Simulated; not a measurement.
Consider a (001) superlattice of 6 layers of CaO and 6 of LuN (both in the rock salt type), in-plane lattice that of LuN; the cell holds Ca6O6Lu6N6.

These are PBE (plane waves to 420 eV, PAW) values and carry that method's errors. Spin–orbit coupling is left out; PBE gaps are too small against experiment. Its k-point mesh 9×9×1, Fermi–Dirac width 0.01 eV.

**Question.** Predict its period and gap.

**Answer.** 
- period = 28.95 Å
- in-plane lattice vector = 3.367 Å
- strain of bulk CaO held on this lattice, in plane and along the normal = -1.44 %, then +0.84 %
- PBE gap of the superlattice over the mesh and listed points off it = 0.07 eV
